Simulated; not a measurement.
Terminations of the (111)A surface of zinc-blende GaAs (Ga plane on top), measured from the surface '2x2 with 3 H on 4 top atoms'. Atoms come from or go to: Al: fcc Al, F: ½ F2(g), Ga: alpha gallium, H: ½ H2(g), In: tetragonal indium, Mg: hcp Mg, N: ½ N2(g), O: ½ O2(g), S: ⅛ S8(g). ΔE is the energy of forming the row's surface from that one (negative: more stable at these reservoirs); the vacuum level's shift is aligned on the shared bottom. No zero-point or thermal terms. These are constructed structures in small cells; real faces may alloy, dewet or reconstruct in larger ones, and not all known structures of the face are among them. Slabs of about 14 Å, Fermi-Dirac smearing of 0.025 eV. Bottom of the slabs: H caps. Relaxed from the named starts with such symmetry as they have, on meshes of like density; energies extrapolated to zero smearing; spin only where a row says so; no spin-orbit coupling, no U. Brackets mark spin-polarised runs, whose order is one that fits the cell. Where a second, spin-polarised start was run, the lower counts. A dash marks a value that is undefined for that row (no clear gap, or no work function of a gapped slab) or was not read reliably on its mesh.

Computed with PBE (plane waves to 420 eV, PAW).

| surface | atoms added per 1x1 | ΔE per 1x1 (eV) | slab gap (eV) | shift of the vacuum level (eV) | work function (eV) |
|---|---|---|---|---|---|
| 2x2 with 3 F on 4 top atoms | +0.75 F, -0.75 H | -2.43 | 0.70 | 2.46 | – |
| NH2 on every top atom [spin start, no net moment] | +1.25 H, +1 N | -0.84 | – | -0.11 | 5.20 |
| 2x2 In adatom at H3 | -0.75 H, +0.25 In | 0.35 | – | -0.95 | – |
| 2x2 Mg adatom at T4 [spin, 0.8 μB a cell] | -0.75 H, +0.25 Mg | 0.47 | – | -1.17 | 3.74 |
| 2x2 with 3 OH on 4 top atoms | +0.75 O | -2.03 | 0.68 | 0.67 | – |
| 2x2 Mg adatom at H3 [spin, 0.7 μB a cell] | -0.75 H, +0.25 Mg | 0.46 | – | -1.22 | 3.77 |
| SH on every top atom [spin start, no net moment] | +0.25 H, +1 S | -0.80 | – | 0.77 | 6.07 |
| 2x2 with 3 NH2 on 4 top atoms | +0.75 H, +0.75 N | (withheld) | 0.70 | -0.32 | – |
| Ga trimer, 2x2 (like top atoms buckled by 1.1 Å) | +0.75 Ga, -0.75 H | 0.56 | 0.44 | -0.67 | – |
| 2x2 Ga adatom at T1 [spin start, no net moment] | +0.25 Ga, -0.75 H | 0.52 | 0.46 | -0.81 | – |
| 2x2 with 2 H on 4 top atoms [spin, 0.8 μB a cell] | -0.25 H | 0.18 | – | -0.26 | 4.41 |
| 2x2 Al adatom at T4 | +0.25 Al, -0.75 H | 0.46 | – | -0.61 | – |

### Question
Some entries are withheld; supply them.

### Answer

- 2x2 with 3 NH2 on 4 top atoms, ΔE per 1x1 (eV): -0.66
